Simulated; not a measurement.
The cell is built on a prototype and need not be the phase stable at ambient conditions.

By r2SCAN, the system below comes out a metal.

Consider the following.

```xyz
4
Lattice="4.7885 0.0000 0.0000 0.0000 4.7885 0.0000 2.3942 -2.3942 3.3860" Properties=species:S:1:pos:R:3 pbc="T T T"
N      0.0000     0.0000     0.0000
W      2.3942     2.3942     0.0000
W      4.7885     2.3942     1.6930
W      2.3942     0.0000     1.6930
```

Space group of this cell: Fm-3m. The cell is held strongly stretched, not at its equilibrium volume: by r2SCAN its mean pressure is -42.4 GPa.

The current flows along the normal of the first two printed cell vectors. The run is not spin-polarised, so magnetic order was not tried, and has no spin-orbit coupling; the value is a mean over 0.1 eV about the Fermi level.

Predict the ballistic conductance per area from r2SCAN.

0.81 × 10¹⁵ S/m² for both spins.
